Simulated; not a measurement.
The structure below was relaxed with PBEsol (plane waves to 420 eV, PAW, spin-orbit coupling left out), earlier PAW set.

```xyz
1
Lattice="-1.9938 1.9938 1.9938 1.9938 -1.9938 1.9938 1.9938 1.9938 -1.9938" Properties=species:S:1:pos:R:3 pbc="T T T"
Yb     0.0000     0.0000     0.0000
```

Q: Find the space group and the Wyckoff positions.

A: Space group Im-3m (No. 229); a = b = c = 3.9875 Å, α = β = γ = 90.00°

```csv
atom,site,symmetry,x,y,z
Yb,2a,m-3m,0.0000,0.0000,0.0000
```

Q: Describe the coordination.

A: The crystal has 2 atoms in its conventional cell. Lattice parameters: a = b = c = 3.9875 Å, α = β = γ = 90.00°. Yb is surrounded by 8 Yb at 3.453 Å and 6 Yb at 3.988 Å. (Neighbours: up to the widest gap in distance over summed covalent radii, below 1.35, at either atom.)

The state of the 4f shell was not checked for lower solutions. Whether these cells are dynamically stable was not tested. Seeded moments were not kept for Ba → Yb. All final runs are without spin polarisation. The cell was made from Ba by this change: Ba → Yb; the result is a model cell, its experimental status unchecked. This is not the structure that Yb has at room temperature and ambient pressure.

The program is a first-principles code.
